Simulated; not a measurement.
A geometry from early in the relaxation of a constructed model of the (000-1) surface of wurtzite CdSe, Se-terminated, 2x2 Cd adatom at H3 (bottom of the slab: 2 H on 4 bottom sites).

Host crystal: wurtzite CdSe, with a band gap (PBE, scalar-relativistic without spin-orbit coupling).

```
CELL_PARAMETERS angstrom
      8.76567     0.00000     0.00000
     -4.38283     7.59129     0.00000
      0.00000     0.00000    30.50000
ATOMIC_POSITIONS crystal
  Cd 0.33545 0.16455 0.31736
  Cd 0.83109 0.16898 0.32822
  Cd 0.33103 0.66891 0.32822
  Cd 0.83547 0.66453 0.31743
  Se 0.16647 0.33353 0.34948
  Se 0.66700 0.33290 0.35182
  Se 0.16710 0.83300 0.35182
  Se 0.66647 0.83353 0.34950
  Cd 0.16667 0.33333 0.43923
  Cd 0.66667 0.33333 0.43923
  Cd 0.16667 0.83333 0.43923
  Cd 0.66667 0.83333 0.43923
  Se 0.33333 0.16667 0.46837
  Se 0.83333 0.16667 0.46837
  Se 0.33333 0.66667 0.46837
  Se 0.83333 0.66667 0.46837
  Cd 0.33456 0.16544 0.55661
  Cd 0.83074 0.16513 0.55657
  Cd 0.33487 0.66926 0.55657
  Cd 0.83317 0.66682 0.55689
  Se 0.16663 0.33337 0.58659
  Se 0.66665 0.33319 0.58421
  Se 0.16681 0.83335 0.58421
  Se 0.66657 0.83343 0.58432
  Cd 0.16666 0.33334 0.67416
  Cd 0.67467 0.34932 0.67220
  Cd 0.15068 0.82533 0.67220
  Cd 0.67466 0.82534 0.67220
  Se 0.33763 0.16237 0.70489
  Se 0.82475 0.16239 0.70488
  Se 0.33761 0.67525 0.70488
  Se 0.83335 0.66665 0.70441
  H  0.33323 0.16677 0.26166
  H  0.83323 0.66677 0.26170
  Cd 0.50001 0.99999 0.73823
```

Set-up: 35 atoms, 14.5 Å thick at the start with caps and adatoms; mesh 3x3x1; 0.025 eV smearing; dipole correction on; one frame; start symmetry kept, larger cells not searched; no spin, no spin-orbit, no U.

**Question.** Which of the free atoms feel forces over three tenths of the largest in PBE, and what are they? Held atoms (counted from 1): 9, 10, 11, 12, 13, 14, 15, 16.

**Answer.** 

```json
[
 {"atom": "Cd2", "Fx (eV/Å)": "-0.05", "Fy": "0.03", "Fz": "0.53"},
 {"atom": "Cd3", "Fx (eV/Å)": "-0.05", "Fy": "0.03", "Fz": "0.53"},
 {"atom": "H33", "Fx (eV/Å)": "-0.01", "Fy": "0.01", "Fz": "-0.33"},
 {"atom": "H34", "Fx (eV/Å)": "-0.01", "Fy": "0.01", "Fz": "-0.32"},
 {"atom": "Se32", "Fx (eV/Å)": "0.00", "Fy": "0.00", "Fz": "0.30"},
 {"atom": "Cd1", "Fx (eV/Å)": "0.15", "Fy": "-0.09", "Fz": "-0.19"},
 {"atom": "Cd4", "Fx (eV/Å)": "0.15", "Fy": "-0.08", "Fz": "-0.18"},
 {"atom": "Se6", "Fx (eV/Å)": "-0.18", "Fy": "0.10", "Fz": "0.08"},
 {"atom": "Se7", "Fx (eV/Å)": "-0.17", "Fy": "0.10", "Fz": "0.08"},
 {"atom": "Cd26", "Fx (eV/Å)": "0.00", "Fy": "0.06", "Fz": "-0.16"},
 {"atom": "Cd27", "Fx (eV/Å)": "-0.05", "Fy": "-0.03", "Fz": "-0.16"},
 {"atom": "Cd28", "Fx (eV/Å)": "0.05", "Fy": "-0.03", "Fz": "-0.15"}
]
```
